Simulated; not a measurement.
Subject: the formation energy of Ga2Cu (P4/mmm) from the elements. Reaction: 2 Ga (Cmce) + Cu (fcc) → Ga2Cu (P4/mmm). Negative: the products are lower in energy. The value is per atom of the solid.

Ga2Cu (P4/mmm), 3 atoms in the cell; this is a cell whose start was taken from, or built on, an entry of a structure database, and that this text hasn't matched to a measured one; spin state with PBE: run without spin, k-point mesh 18×18×8 on the run's own vectors.
```yaml
crystal:
  lattice:
    - [2.86145, 0.00000, 0.00000]
    - [0.00000, 2.86145, 0.00000]
    - [0.00000, 0.00000, 5.84411]
  atoms:
    - { symbol: Ga, position: [0.50000, 0.50000, 0.28303] }
    - { symbol: Ga, position: [0.50000, 0.50000, 0.71697] }
    - { symbol: Cu, position: [0.00000, 0.00000, 0.00000] }
```

Ga (Cmce), 4 atoms in the cell, k-point mesh 16×16×14 on the run's own vectors. Conventional cell: a = 4.5931 Å, b = 7.7357 Å, c = 4.5765 Å, α = β = γ = 90.00°.

Cu (fcc, Fm-3m), 1 atom in the cell; spin state with PBE: run without spin, k-point mesh 28×28×28 on the run's own vectors. Conventional cell: a = b = c = 3.629 Å, α = β = γ = 90.00°.

Computed with an electronic-structure code (plane waves, PAW), its PAW set soft_1, cutoff 420 eV. The structures are at rest with PBE. Neutral cells; Fermi-Dirac smearing of at most 0.10 eV in the solids, energies taken to zero width. A dispersion term (D3(BJ), or D4 for r2SCAN) was computed beside these levels and is taken off wherever the name lacks it. Space groups of crystals are read within 0.01 Å. No zero-point or thermal terms.

### Question
What is the computed value (PBE)?

### Answer
-0.08 eV/atom, for 2 Ga (Cmce) + Cu (fcc) → Ga2Cu (P4/mmm).

The program is an electronic-structure code.
